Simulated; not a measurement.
CdTe: response to strain

Base system: CdTe in the rock salt structure (space group Fm-3m, No. 225; a = 6.1267 Å; relaxed with 0.1 eV smearing). Axes: x, y, z lie along the cube axes.

Strains are applied to the cell and any free atomic positions relax; under biaxial strain the out-of-plane vector relaxes too.

Levels (PAW): PBE (420 eV, no spin-orbit coupling); PBEsol (420 eV, without spin-orbit coupling).

The base cell above is that of PBE; each level relaxes its own structures.

Notes on the quantities. pressure: mean of the normal stresses, compression positive.

```csv
case,"pressure, PBE","pressure, PBEsol"
"biaxial strain −0.66 %, plane normal [001], relaxed out of plane",0.4 GPa,0.5 GPa
"biaxial strain −0.26 %, plane normal [001], relaxed out of plane",0.2 GPa,0.2 GPa
"biaxial strain −1.78 %, plane normal [111], relaxed out of plane",0.8 GPa,0.9 GPa
"biaxial strain −0.86 %, plane normal [111], relaxed out of plane",0.4 GPa,0.4 GPa
"biaxial strain +4.83 %, plane normal [111], relaxed out of plane",-1.9 GPa,-2.2 GPa
isotropic strain −1.43 %,2.2 GPa,2.7 GPa
isotropic strain −0.20 %,0.3 GPa,0.3 GPa
uniaxial strain ε_zz = −4.66 %,2.7 GPa,3.3 GPa
uniaxial strain ε_zz = −3.46 %,1.9 GPa,2.3 GPa
"strain tensor (xx, yy, zz, yz, xz, xy) = (−0.36, +0.89, −3.59, +0.84, +0.96, +0.73) %",1.7 GPa,2.1 GPa
tensor shear ε_xy = −0.68 %,0.0 GPa,0.0 GPa
tensor shear ε_yz = −1.48 %,0.0 GPa,0.0 GPa
```

The two levels differ by at most about 0.6 GPa. Near ties aside, they put the cases in the same order.

Stability against distortions was not tested. All final runs are without spin polarisation. This is not the structure that CdTe has at room temperature and ambient pressure.
